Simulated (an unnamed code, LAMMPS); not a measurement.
**Si sphere of 239 atoms, radius 1.10 nm, coherent in Ge, 6x6x6 cubic cells at the host's lattice parameter**

Cell 34.56 × 34.56 × 34.56 Å, Si239Ge1489, 1728 atoms. Prepared with Tersoff's 1989 multicomponent potential (SiCGe.tersoff) run with LAMMPS: minimisation. The cell was held fixed at both levels. It is stretched more for the classical potential (pressure −4.8 GPa) than for DFT (−1.3 GPa), so the two energies over the crystals don't compare the levels at equal strain.

That structure was relaxed on with the unnamed code with PBE, support functions at accuracy medium on the grid of 370 eV. Basis: localised support functions (accuracy medium) on a full density matrix. k-points: zone centre alone; occupations: Fermi-Dirac, 0.010 eV; spin polarisation not allowed. Scalar-relativistic, no spin-orbit coupling.

Question: What does DFT change in the classical structure?

Answer: The energy falls by 1.0 meV an atom over 3 steps; atoms move by 0.036 Å root mean square, 0.08 Å at most.
```tsv
quantity	classical minimum	after DFT steps
4-fold atoms (%)	100.0	100.0
spread of bond angles (°)	0.8	1.1
energy over the crystal(s), each by its own level (eV/atom)	0.017	0.010
```
